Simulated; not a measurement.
Y on the Si site in 3C silicon carbide: one set of geometries, relaxed with PBE, evaluated (PAW, plane waves to 420 eV, 500 eV under r2SCAN) with PBE, r2SCAN.

Details: 64-site cell; 2×2×2 shifted k-points; start: the Si site; charged states image-corrected; energies good to tenths of an eV; flagged in the runs: a doubtful potential alignment, a strain field that reaches the edge of the cell.

```
quantity                                               PBE      r2SCAN
----------------------------------------------------  ----  ----------
host gap (eV)                                         1.37  (withheld)
ε(0/−1) above the VBM (eV)                            0.51  (withheld)
neutral formation energy against silicon, hcp Y (eV)  4.39  (withheld)
largest moment on one atom at charge 0 (μB)           0.29  (withheld)
```

Task: Given the lower rungs, what does r2SCAN give?

Result: 
- host gap (eV), r2SCAN: 1.72
- ε(0/−1) above the VBM (eV), r2SCAN: 0.65
- neutral formation energy against silicon, hcp Y (eV), r2SCAN: 4.19
- largest moment on one atom at charge 0 (μB), r2SCAN: 0.36

The program is a code for electronic structure.
